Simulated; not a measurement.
The Bader charge of H in a series of structures.

Cell A: a slab of Al (fcc, Fm-3m) cut along (111), 37 atoms, hexagonal cell of 8.57 Å (63.6 Å²), symmetry P3m1, 7.9 Å thick under 16 Å of vacuum, in-plane vectors held at the crystal's; planes from bottom to top: Al9 × 4 | H; added, foreign or displaced atoms, above the top plane: H bound to 3 Al at 1.93 Å; spin state with PBE: run without spin, k-point mesh 5×5×1.
```
CELL_PARAMETERS angstrom
      8.57249     0.00000     0.00000
      4.28625     7.42399     0.00000
      0.00000     0.00000    23.94732
ATOMIC_POSITIONS crystal
  Al 0.99928 0.99928 0.33479
  Al 0.33477 0.99928 0.33479
  Al 0.66633 0.00067 0.33438
  Al 0.99928 0.33477 0.33479
  Al 0.33401 0.33401 0.33349
  Al 0.66531 0.33401 0.33349
  Al 0.00067 0.66633 0.33438
  Al 0.33401 0.66531 0.33349
  Al 0.66633 0.66633 0.33438
  Al 0.11111 0.11111 0.43264
  Al 0.44540 0.11211 0.43223
  Al 0.77582 0.11211 0.43223
  Al 0.11211 0.44540 0.43223
  Al 0.44444 0.44444 0.43294
  Al 0.77582 0.44540 0.43223
  Al 0.11211 0.77582 0.43223
  Al 0.44540 0.77582 0.43223
  Al 0.77778 0.77778 0.43271
  Al 0.88862 0.22236 0.52741
  Al 0.22236 0.22236 0.52741
  Al 0.55443 0.22448 0.52948
  Al 0.88901 0.55531 0.52835
  Al 0.22448 0.55443 0.52948
  Al 0.55443 0.55443 0.52948
  Al 0.88901 0.88901 0.52835
  Al 0.22236 0.88862 0.52741
  Al 0.55531 0.88901 0.52835
  Al 0.00057 0.00057 0.62568
  Al 0.33219 0.00057 0.62568
  Al 0.66615 0.00103 0.62572
  Al 0.00057 0.33219 0.62568
  Al 0.32959 0.32959 0.62648
  Al 0.67415 0.32959 0.62648
  Al 0.00103 0.66615 0.62572
  Al 0.32959 0.67415 0.62648
  Al 0.66615 0.66615 0.62572
  H  0.44444 0.44444 0.66437
```

Cell B: a slab of Al (fcc, Fm-3m) cut along (111), 37 atoms, hexagonal cell of 8.57 Å (63.6 Å²), symmetry Cm (close to P3m1), 7.1 Å thick under 16 Å of vacuum, in-plane vectors held at the crystal's; planes from bottom to top: Al9 × 3 | H | Al9; added, foreign or displaced atoms, within the planes: H bound to 3 Al at 1.96 Å; spin state with PBE: run without spin, k-point mesh 5×5×1.
```
CELL_PARAMETERS angstrom
      8.57249     0.00000     0.00000
      4.28625     7.42399     0.00000
      0.00000     0.00000    22.99941
ATOMIC_POSITIONS crystal
  Al 0.99987 0.99987 0.34746
  Al 0.33386 0.99985 0.34750
  Al 0.66640 0.00092 0.34692
  Al 0.99985 0.33386 0.34750
  Al 0.33364 0.33364 0.34610
  Al 0.66642 0.33362 0.34601
  Al 0.00092 0.66640 0.34692
  Al 0.33362 0.66642 0.34601
  Al 0.66637 0.66637 0.34686
  Al 0.11121 0.11121 0.45036
  Al 0.44481 0.11251 0.44910
  Al 0.77645 0.11252 0.44908
  Al 0.11251 0.44481 0.44910
  Al 0.44462 0.44462 0.44955
  Al 0.77637 0.44479 0.44907
  Al 0.11252 0.77645 0.44908
  Al 0.44479 0.77637 0.44907
  Al 0.77790 0.77790 0.44919
  Al 0.88540 0.22417 0.54984
  Al 0.22412 0.22412 0.54978
  Al 0.55571 0.22247 0.54956
  Al 0.88896 0.55568 0.54914
  Al 0.22247 0.55571 0.54956
  Al 0.55563 0.55563 0.54962
  Al 0.88904 0.88904 0.54916
  Al 0.22417 0.88540 0.54984
  Al 0.55568 0.88896 0.54914
  Al 0.00057 0.00057 0.65091
  Al 0.33271 0.00059 0.65086
  Al 0.66582 0.00224 0.65124
  Al 0.00059 0.33271 0.65086
  Al 0.33069 0.33069 0.65661
  Al 0.67267 0.33068 0.65688
  Al 0.00224 0.66582 0.65124
  Al 0.33068 0.67267 0.65688
  Al 0.66587 0.66587 0.65131
  H  0.44483 0.44483 0.61411
```

Plane-wave PAW calculations with the program, its default PAW set, cutoff 420 eV. The structures are at rest with PBE, within the held lattices. Neutral cells; Fermi-Dirac smearing of at most 0.10 eV in the solids, energies taken to zero width. Cell A is relaxed from a start prepared with the learned potential CHGNet, cell B from one without such preparation, both on a coarser mesh till forces fall under 0.03 eV/Å, which some starts already meet. No structure search was made; lower ones may exist. No correction for cell size. A dispersion term ran beside these levels; it doesn't touch the electrons. Electrons of density maxima off the nuclei are shared among the atoms. Mean over the atoms, with the range where they differ; positive means electrons lost.

Q: What does PBE give for the Bader charge of H of each cell (e)?

A: 
```csv
system,PBE
A,-0.93
B,-1.22
```

With PBE the value of A exceeds that of B by 0.29 e.
